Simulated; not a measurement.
Input for (SrS)6/(PbS)6 rock salt (001) superlattice on SrS -1.0%:

Input:
```yaml
crystal:
  lattice:
    - [4.240060883, 0.0, 0.0]
    - [0.0, 4.240060883, 0.0]
    - [0.0, 0.0, 36.289981196]
  atoms:
    - { symbol: Sr, position: [0.0, 0.0, 0.0] }
    - { symbol: S, position: [0.5, 0.5, 0.0] }
    - { symbol: Sr, position: [0.5, 0.5, 0.0840356] }
    - { symbol: S, position: [0.0, 0.0, 0.0840356] }
    - { symbol: Sr, position: [0.0, 0.0, 0.1680713] }
    - { symbol: S, position: [0.5, 0.5, 0.1680713] }
    - { symbol: Sr, position: [0.5, 0.5, 0.2521069] }
    - { symbol: S, position: [0.0, 0.0, 0.2521069] }
    - { symbol: Sr, position: [0.0, 0.0, 0.3361426] }
    - { symbol: S, position: [0.5, 0.5, 0.3361426] }
    - { symbol: Sr, position: [0.5, 0.5, 0.4201782] }
    - { symbol: S, position: [0.0, 0.0, 0.4201782] }
    - { symbol: Pb, position: [0.0, 0.0, 0.5035116] }
    - { symbol: S, position: [0.5, 0.5, 0.5035116] }
    - { symbol: Pb, position: [0.5, 0.5, 0.5861426] }
    - { symbol: S, position: [0.0, 0.0, 0.5861426] }
    - { symbol: Pb, position: [0.0, 0.0, 0.6687736] }
    - { symbol: S, position: [0.5, 0.5, 0.6687736] }
    - { symbol: Pb, position: [0.5, 0.5, 0.7514046] }
    - { symbol: S, position: [0.0, 0.0, 0.7514046] }
    - { symbol: Pb, position: [0.0, 0.0, 0.8340356] }
    - { symbol: S, position: [0.5, 0.5, 0.8340356] }
    - { symbol: Pb, position: [0.5, 0.5, 0.9166667] }
    - { symbol: S, position: [0.0, 0.0, 0.9166667] }
basis:
  ecutwfc: 420
  ecutrho_ratio: 4
  xc_grid: 2
kpoints:
  mp_grid: { grid: [7, 7, 1] }
hamiltonian:
  xc: pbe
  dispersion: none
  pseudopotentials: { kind: paw }
scf:
  n_extra_bands: 17
  occupations: { method: fermi_dirac, width: 0.01 }
output:
  forces: true
  stress: true
  eigenstates:
    kpoints:
      - [0, 0, 0]
      - [0, 0, 0.5]
      - [0.5, 0.5, 0]
      - [0.5, 0, 0]
      - [0, 0.5, 0]
    e_range: [-4.0, 6.0]
    localisation: true
relax:
  f_tol: 0.02
  max_steps: 60
  cell: { fix: [a, b, angles], stress_tol: 0.08 }
```

Calculation: PBE (plane waves to 420 eV, PAW). Scalar-relativistic, without spin–orbit coupling. Its k-point mesh 7×7×1, Fermi–Dirac width 0.01 eV.

**Question.** Write the closing report of this run, without the band table and long remarks, to eight decimals at most.

**Answer.** 
```
SCF converged after 8 iterations
Free energy (F): -103561.097169 eV
Harris-Foulkes:  -103561.097169 eV  (|F-HF|=1.46e-11)
Internal energy: -103561.097169 eV  (E = F + TS)
E sigma→0 (E₀):  -103561.097169 eV
Fermi energy:    7.695779 eV
--- Per-component energies (eV) ---
  E_band       = -963.294069
  E_kinetic    = 4476.876088
  E_local      = -16982.298016  (includes V_loc(G=0)·N_el)
  E_nonlocal   = 3652.127530
  E_hartree    = 6501.598990
  E_xc         = -3540.677471
  E_vxc        = -2828.568541  (∫ρ·V_xc dr)
  E_paw        = -85789.310693  (= ΣΔE_a)
  E_vpaw       = -2284.629466  (= ΣTr[D̂ρ^β])
  E_aug_tail   = 0.000303  (compensation charges beyond the density's cutoff)
  E_ewald      = -11879.413901
  E_smearing   = 0.000000  (= −TS)
  E_closure    = 0.000000  (closes the sum)
  Σ components = -103561.097169   (vs F -103561.097169, Δ=0.00e0)
--- Forces (eV/Å), atoms counted from 1 ---
  atom   1  Sr     0.00000000     0.00000000    -0.00175272
  atom   2  S      0.00000000     0.00000000    -0.00423004
  atom   3  Sr    0.00000000    0.00000000     0.00532507
  atom   4  S     0.00000000    0.00000000     0.00092733
  atom   5  Sr     0.00000000     0.00000000    -0.00209697
  atom   6  S     0.00000000    0.00000000     0.00110212
  atom   7  Sr    0.00000000    0.00000000     0.00209697
  atom   8  S      0.00000000     0.00000000    -0.00110212
  atom   9  Sr     0.00000000     0.00000000    -0.00532507
  atom  10  S      0.00000000     0.00000000    -0.00092733
  atom  11  Sr    0.00000000    0.00000000     0.00175272
  atom  12  S     0.00000000    0.00000000     0.00423004
  atom  13  Pb     0.00000000     0.00000000    -0.01808256
  atom  14  S      0.00000000     0.00000000    -0.00744260
  atom  15  Pb    0.00000000    0.00000000     0.00753969
  atom  16  S     0.00000000    0.00000000     0.00798552
  atom  17  Pb     0.00000000     0.00000000    -0.00737244
  atom  18  S      0.00000000     0.00000000    -0.00642417
  atom  19  Pb    0.00000000    0.00000000     0.00737244
  atom  20  S     0.00000000    0.00000000     0.00642417
  atom  21  Pb     0.00000000     0.00000000    -0.00753969
  atom  22  S      0.00000000     0.00000000    -0.00798552
  atom  23  Pb    0.00000000    0.00000000     0.01808256
  atom  24  S     0.00000000    0.00000000     0.00744260
  max |Σ_I F_I| component: 6.94e-18 eV/Å
--- Stress (GPa, compression-positive) ---
        0.767047       0.000000      0.000000
        0.000000       0.767047       0.000000
       0.000000       0.000000      -0.009406
  P = ⅓ Tr σ = 0.5082 GPa (5.082 kbar)
--- Relaxed structure (3 steps of the walk, 2 accepted, 1 SCFs on fresh bases) ---
  F+E_penalty+E_count = -103561.09716896 eV   max|allowed force component| = 1.808e-2 eV/Å   (the final SCF, on the basis selected at the relaxed cell)
  cell:  # Å, volume = 652.7696 Å³
    - [4.24006088, 0.0, 0.0]
    - [0.0, 4.24006088, 0.0]
    - [0.0, 0.0, 36.30912224]
  atoms:
    - { symbol: Sr, position: [0.0, 0.0, 0.00013176] }
    - { symbol: S, position: [0.50000000, 0.50000000, 0.00093408] }
    - { symbol: Sr, position: [0.50000000, 0.50000000, 0.08455161] }
    - { symbol: S, position: [0.0, 0.0, 0.08436726] }
    - { symbol: Sr, position: [0.0, 0.0, 0.16817540] }
    - { symbol: S, position: [0.50000000, 0.50000000, 0.16822580] }
    - { symbol: Sr, position: [0.50000000, 0.50000000, 0.25200281] }
    - { symbol: S, position: [0.0, 0.0, 0.25195242] }
    - { symbol: Sr, position: [0.0, 0.0, 0.33562661] }
    - { symbol: S, position: [0.50000000, 0.50000000, 0.33581095] }
    - { symbol: Sr, position: [0.50000000, 0.50000000, 0.42004645] }
    - { symbol: S, position: [0.0, 0.0, 0.41924414] }
    - { symbol: Pb, position: [0.0, 0.0, 0.50308691] }
    - { symbol: S, position: [0.50000000, 0.50000000, 0.50267929] }
    - { symbol: Pb, position: [0.50000000, 0.50000000, 0.58597744] }
    - { symbol: S, position: [0.0, 0.0, 0.58588088] }
    - { symbol: Pb, position: [0.0, 0.0, 0.66871230] }
    - { symbol: S, position: [0.50000000, 0.50000000, 0.66866335] }
    - { symbol: Pb, position: [0.50000000, 0.50000000, 0.75146592] }
    - { symbol: S, position: [0.0, 0.0, 0.75151487] }
    - { symbol: Pb, position: [0.0, 0.0, 0.83420078] }
    - { symbol: S, position: [0.50000000, 0.50000000, 0.83429733] }
    - { symbol: Pb, position: [0.50000000, 0.50000000, 0.91709130] }
    - { symbol: S, position: [0.0, 0.0, 0.91749893] }
```

Cost: around 5 core-minutes (rough).
